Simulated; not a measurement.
Start of a relaxation of (HgS)7/(CuBr)7 zinc blende (110) superlattice on Ge (HgS held in this type, which need not be the stable form) (the substrate's cell is 0.3 % off cubic on its mesh, so the two in-plane strains differ):

```xyz
28
Lattice="4.0776 0.0000 0.0000 0.0000 5.7506 0.0000 0.0000 0.0000 29.5123" Properties=species:S:1:pos:R:3 pbc="T T T"
Hg     0.0000     0.0000     0.0000
S      2.0388     1.4377     0.0000
Hg     2.0388     2.8753     2.1893
S      0.0000     4.3130     2.1893
Hg     0.0000     0.0000     4.3785
S      2.0388     1.4377     4.3785
Hg     2.0388     2.8753     6.5678
S      0.0000     4.3130     6.5678
Hg     0.0000     0.0000     8.7570
S      2.0388     1.4377     8.7570
Hg     2.0388     2.8753    10.9463
S      0.0000     4.3130    10.9463
Hg     0.0000     0.0000    13.1355
S      2.0388     1.4377    13.1355
Cu     2.0388     2.8753    15.2436
Br     0.0000     4.3130    15.2436
Cu     0.0000     0.0000    17.2704
Br     2.0388     1.4377    17.2704
Cu     2.0388     2.8753    19.2971
Br     0.0000     4.3130    19.2971
Cu     0.0000     0.0000    21.3239
Br     2.0388     1.4377    21.3239
Cu     2.0388     2.8753    23.3507
Br     0.0000     4.3130    23.3507
Cu     0.0000     0.0000    25.3775
Br     2.0388     1.4377    25.3775
Cu     2.0388     2.8753    27.4043
Br     0.0000     4.3130    27.4043
```

Computed with PBE (plane waves to 420 eV, PAW). No spin–orbit coupling. Its k-point mesh 8×6×1, Fermi–Dirac width 0.01 eV.

Held fixed: cell quantities a, b, angles; free forces relaxed under 0.02 eV/Å.

### Question
What does it relax into, and how much energy is released?

### Answer
The energy falls by 1.155 eV, and the end has space group Pmm2, which the start had and the run cannot lower.

```xyz
28
Lattice="4.0776 0.0000 0.0000 0.0000 5.7506 0.0000 0.0000 0.0000 29.6147" Properties=species:S:1:pos:R:3 pbc="T T T"
Hg     0.0000     0.1696     0.3243
S      2.0388     1.5804    -0.2008
Hg     2.0388     2.7677     2.0709
S      0.0000     4.3359     2.2463
Hg     0.0000    -0.0511     4.4452
S      2.0388     1.5055     4.3497
Hg     2.0388     2.7626     6.5906
S      0.0000     4.3351     6.5906
Hg     0.0000    -0.0511     8.7360
S      2.0388     1.5055     8.8314
Hg     2.0388     2.7677    11.1102
S      0.0000     4.3359    10.9348
Hg     0.0000     0.1696    12.8568
S      2.0388     1.5804    13.3819
Cu     2.0388     2.8049    15.2132
Br     0.0000     4.2425    15.4294
Cu     0.0000    -0.0031    17.3636
Br     2.0388     1.4160    17.3649
Cu     2.0388     2.8698    19.3667
Br     0.0000     4.2905    19.3955
Cu     0.0000     0.0058    21.3979
Br     2.0388     1.4211    21.3979
Cu     2.0388     2.8698    23.4291
Br     0.0000     4.2905    23.4004
Cu     0.0000    -0.0031    25.4322
Br     2.0388     1.4160    25.4309
Cu     2.0388     2.8049    27.5826
Br     0.0000     4.2425    27.3664
```
